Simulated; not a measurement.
BaZrO3, response to strain

The parent structure is BaZrO$_{3}$ in the cubic perovskite structure (space group Pm-3m, No. 221; a = 4.227 Å). Axes: x, y, z lie along the cube axes.

Strains are applied to the cell and any free atomic positions relax; under biaxial strain the out-of-plane vector relaxes too.

All numbers come from plane-wave PAW DFT at the PBE level (unnamed code 420 eV), no spin-orbit coupling.

Notes on the quantities. energy relative to the base: free energy F.

```json
[
 {"case": "base", "energy relative to the base": "0 meV/atom", "volume per atom": "15.11 Å³"},
 {"case": "biaxial strain −2.50 %, plane normal [111], relaxed out of plane", "energy relative to the base": "+18 meV/atom", "volume per atom": "14.64 Å³"},
 {"case": "biaxial strain −2.00 %, plane normal [111], relaxed out of plane", "energy relative to the base": "+11 meV/atom", "volume per atom": "14.73 Å³"},
 {"case": "biaxial strain −1.50 %, plane normal [111], relaxed out of plane", "energy relative to the base": "___", "volume per atom": "___"},
 {"case": "biaxial strain −1.00 %, plane normal [111], relaxed out of plane", "energy relative to the base": "+2.7 meV/atom", "volume per atom": "14.92 Å³"},
 {"case": "biaxial strain −0.50 %, plane normal [111], relaxed out of plane", "energy relative to the base": "+0.7 meV/atom", "volume per atom": "15.01 Å³"}
]
```

Q: Some entries are withheld; estimate them.

A: 
- biaxial strain −1.50 %, plane normal [111], relaxed out of plane, energy relative to the base: +6.2 meV/atom
- biaxial strain −1.50 %, plane normal [111], relaxed out of plane, volume per atom: 14.82 Å³

Stability against distortions was not tested.
